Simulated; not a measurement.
# SiC (zinc blende, 3C), cut as sphere centred on a tetrahedral void, 78 atoms under an ending of hydrogen, 1.16 nm across, dimers on {100} faces

The numbers are results of PBE (plane waves to 420 eV, PAW), not measurements.

k-points: zone centre alone; occupations: Fermi-Dirac, 0.020 eV; spin polarisation not allowed. Scalar-relativistic, no spin-orbit coupling.

 The relaxation kept the symmetry of its start, so a lower minimum of less symmetry isn't excluded.

Levels round the gap, from the highest filled one. The participation number counts the atoms that a level spreads over, the last column its weight on the outer atoms and the ending.

| level | E (eV) | participation number | weight |
|---|---|---|---|
| filled, level 175 | [?] | 53 | 0.41 |
| filled, level 176 | [?] | 53 | 0.41 |
| filled, level 177 | -0.16 | 87 | 0.89 |
| filled, level 178 | -0.16 | 87 | 0.89 |
| filled, level 179 | -0.06 | 47 | 0.97 |
| filled, level 180 | 0.00 | 91 | 0.77 |
| filled, level 181 | 0.00 | 91 | 0.77 |
| filled, level 182 | 0.00 | 91 | 0.77 |
| empty, level 183 | [?] | 92 | 0.64 |
| empty, level 184 | [?] | 92 | 0.64 |
| empty, level 185 | [?] | 92 | 0.64 |
| empty, level 186 | 4.11 | 108 | 0.84 |
| empty, level 187 | 4.11 | 108 | 0.84 |
| empty, level 188 | 4.11 | 108 | 0.84 |
| empty, level 189 | 4.38 | 114 | 0.83 |
| empty, level 190 | [?] | 105 | 0.73 |

Task: What belongs in the gaps?

Result: 
- empty, levels 183, 184 and 185, E (eV): 3.45
- empty, level 190, E (eV): 4.45
- filled, levels 175 and 176, E (eV): -0.22
